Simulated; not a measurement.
What isotropic strain +2.42 % does to InBi

Base system: InBi (space group P4/nmm, No. 129; a = 4.922 Å, c = 4.860 Å; relaxed with 0.1 eV smearing).

It is then changed as follows: every lattice vector is stretched by 2.42 %; the atoms relax in the strained cell.

The values are results of PBE-D3(BJ)/PAW, no spin-orbit coupling, earlier PAW set, not measurements. Settings: 12×12×12 k-points, 0.1 eV Fermi–Dirac smearing.

The volume per atom rises by 2.19 Å³ to 31.63 Å³ and the space group remains P4/nmm (No. 129). The shortest interatomic distance rises by 0.031 Å (3.147 Å → 3.178 Å) and the energy rises by 18 meV/atom. The pressure (mean of the normal stresses, compression positive) goes from zero to -2.5 GPa and the band gap stays zero. The largest internal atomic displacement is 0.073 Å.

Whether these cells are dynamically stable was not tested.
